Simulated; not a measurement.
# What biaxial strain +2.50 %, plane normal [001], relaxed out of plane does to Pd

The parent structure is Pd in the fcc (Cu type) structure (space group Fm-3m, No. 225; a = 3.945 Å; relaxed with 0.1 eV smearing). Axes: x, y, z lie along the cube axes.

It is then changed as follows: biaxial strain +2.50 %, plane normal [001], relaxed out of plane (Cartesian); in-plane vectors clamped, the third vector and the atoms free.

Computed with PBE, PAW, 420 eV (scalar-relativistic without spin-orbit coupling). Γ-centred 29×29×29 mesh, Fermi–Dirac width 0.1 eV.

```csv
quantity,base,changed,shift
volume per atom,15.35 Å³,15.53 Å³,+0.18 Å³
space group,Fm-3m (No. 225),I4/mmm (No. 139),–
shortest interatomic distance,2.790 Å,2.774 Å,-0.016 Å
energy relative to the base (free energy F),0 meV/atom,+6.6 meV/atom,+6.6 meV/atom
band gap,zero,zero,–
out-of-plane strain,–,-3.73 %,–
ratio −ε⊥/ε∥,–,1.49,–
mean in-plane stress (compression positive),–,-2.5 GPa,–
```

Whether these cells are dynamically stable was not tested. The final runs are not spin-polarised.
